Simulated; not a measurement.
**B_Si in 3C silicon carbide**

Level of theory: PBE, PAW (plane waves to 420 eV). The supercell holds 64 host sites (2×2×2 repeats of the unit cell), with a 2×2×2 shifted k-point sampling for the final energies. Site at the start: the Si site. Finite-size and sampling errors can reach tenths of an eV here. Levels are measured in PBE's own, too narrow, gap. Spin–orbit coupling is left out. Each state is the lowest found from its start.

Formation energies E_f are those of the neutral cell. Chemical conditions: C-rich (Δμ(Si) = -0.41 eV, Δμ(B) = -0.13 eV, bounded by B4C (Cm); only phases computed here count, gases as isolated molecules at 0 K); Si-rich (Δμ(Si) = 0.00 eV, Δμ(B) = -0.024 eV, bounded by B4C (Cm); only phases computed here count, gases as isolated molecules at 0 K). Reference phases: B: alpha boron, Si: silicon.

| charge | moment (μB) | largest move off a lattice site (Å) | E_f, C-rich (eV) | E_f, Si-rich (eV) |
|---|---|---|---|---|
| +1 | not spin-polarised | 0.14 | – | – |
| 0† | fractional | 0.14 | 2.27 | 2.58 |
| −1 | not spin-polarised | 0.12 | – | – |

† Not settled in this cell, so no level is given: charge 0: fractional moment, a level filled in part.

Starting moments that weren't kept: charge 0 began with 1 μB and ended with 0.5.
